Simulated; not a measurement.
Structure of molten Ta24O12 (periodic cell): The frame is taken from the liquid, at a set temperature of 2600 K (mean kinetic temperature of the stretch 2552 K), run with the CHGNet potential and a short-range wall. O atoms were pushed apart under 1.9 Å during the dynamics, to hinder bonds among them. The volume is set by the preparation, not predicted. It is a model cell: composition and starting density were chosen by hand, and all elements were melted together. Formal charges leave 96 electrons over. Levels lie close to the Fermi energy in this frame, and no moments were tried. The stretch lasted under a few ps.

```yaml
crystal:
  lattice:
    - [8.08319, 0.00000, 0.00000]
    - [0.00000, 8.08319, 0.00000]
    - [0.00000, 0.00000, 8.08319]
  atoms:
    - { symbol: Ta, position: [0.24937, 0.19023, 0.92090] }
    - { symbol: Ta, position: [0.70499, 0.64532, 0.93868] }
    - { symbol: Ta, position: [0.23169, 0.23360, 0.27925] }
    - { symbol: Ta, position: [0.29645, 0.53348, 0.13323] }
    - { symbol: Ta, position: [0.76808, 0.26530, 0.46253] }
    - { symbol: Ta, position: [0.54540, 0.93631, 0.27513] }
    - { symbol: Ta, position: [0.87812, 0.25759, 0.81087] }
    - { symbol: Ta, position: [0.50316, 0.96706, 0.84126] }
    - { symbol: Ta, position: [0.18729, 0.90392, 0.71322] }
    - { symbol: Ta, position: [0.18638, 0.88684, 0.40688] }
    - { symbol: Ta, position: [0.13431, 0.82939, 0.06847] }
    - { symbol: Ta, position: [0.54874, 0.27671, 0.11430] }
    - { symbol: Ta, position: [0.16123, 0.53365, 0.77009] }
    - { symbol: Ta, position: [0.13520, 0.24172, 0.60642] }
    - { symbol: Ta, position: [0.46463, 0.09903, 0.52733] }
    - { symbol: Ta, position: [0.02700, 0.49811, 0.44418] }
    - { symbol: Ta, position: [0.99269, 0.46989, 0.08368] }
    - { symbol: Ta, position: [0.66667, 0.50281, 0.30993] }
    - { symbol: Ta, position: [0.83344, 0.56709, 0.65573] }
    - { symbol: Ta, position: [0.92723, 0.11206, 0.14734] }
    - { symbol: Ta, position: [0.54799, 0.76505, 0.55620] }
    - { symbol: Ta, position: [0.89350, 0.85678, 0.56621] }
    - { symbol: Ta, position: [0.55554, 0.37303, 0.71988] }
    - { symbol: Ta, position: [0.40370, 0.48885, 0.45319] }
    - { symbol: O, position: [0.65414, 0.02075, 0.03939] }
    - { symbol: O, position: [0.72933, 0.82833, 0.75283] }
    - { symbol: O, position: [0.64493, 0.14974, 0.73813] }
    - { symbol: O, position: [0.52084, 0.51017, 0.00073] }
    - { symbol: O, position: [0.13443, 0.68016, 0.30402] }
    - { symbol: O, position: [0.66965, 0.71756, 0.17040] }
    - { symbol: O, position: [0.94557, 0.00484, 0.74571] }
    - { symbol: O, position: [0.39187, 0.60774, 0.72989] }
    - { symbol: O, position: [0.80506, 0.98366, 0.35455] }
    - { symbol: O, position: [0.95241, 0.68732, 0.99659] }
    - { symbol: O, position: [0.39733, 0.81476, 0.08864] }
    - { symbol: O, position: [0.16797, 0.05859, 0.13733] }
```

Method: PBE, scalar-relativistic without spin-orbit coupling (plane waves to 420 eV, PAW). Sampling: one k-point at (1/4, 1/4, 1/4); Fermi-Dirac width 0.1 eV; no spin polarisation. One k-point is coarse where levels lie close to the Fermi energy, as here: forces can move by some tenths of an eV/Å on a denser mesh.

Question: What static pressure (without the ions' kinetic part) does the frame have on this sampling and cutoff?

Answer: 14.60 GPa

Question: What forces act on the atoms?

Answer: 
```csv
atom,Fx,Fy,Fz
Ta1,-0.60,1.02,0.45
Ta2,0.04,0.51,1.21
Ta3,1.11,2.22,2.30
Ta4,3.56,1.09,-0.55
Ta5,1.62,-4.52,-0.01
Ta6,1.86,-2.06,-3.51
Ta7,0.03,-0.60,1.56
Ta8,0.43,0.29,2.73
Ta9,0.33,-0.92,1.74
Ta10,2.85,1.49,-1.17
Ta11,1.04,-1.13,-2.82
Ta12,0.29,-1.90,-1.31
Ta13,0.72,0.66,1.03
Ta14,0.03,-2.59,-0.65
Ta15,-2.09,1.81,1.26
Ta16,1.08,0.51,-3.69
Ta17,-2.09,-3.68,0.14
Ta18,3.14,6.14,-2.22
Ta19,-1.88,-1.95,1.86
Ta20,-2.29,-0.40,0.83
Ta21,-1.17,-0.86,2.85
Ta22,-1.57,3.58,-3.13
Ta23,-2.79,3.30,2.64
Ta24,-3.76,-1.71,1.72
O25,1.27,1.71,1.55
O26,-1.13,-2.21,0.68
O27,1.08,-1.37,-0.98
O28,-1.11,-1.64,0.00
O29,0.27,-1.03,-2.07
O30,0.75,0.41,0.68
O31,1.90,1.97,0.47
O32,0.25,-0.31,-1.57
O33,-0.22,0.77,-0.51
O34,-1.85,1.73,-0.41
O35,-1.46,0.47,0.11
O36,0.38,-0.80,-1.20
```
(forces in eV/Å)
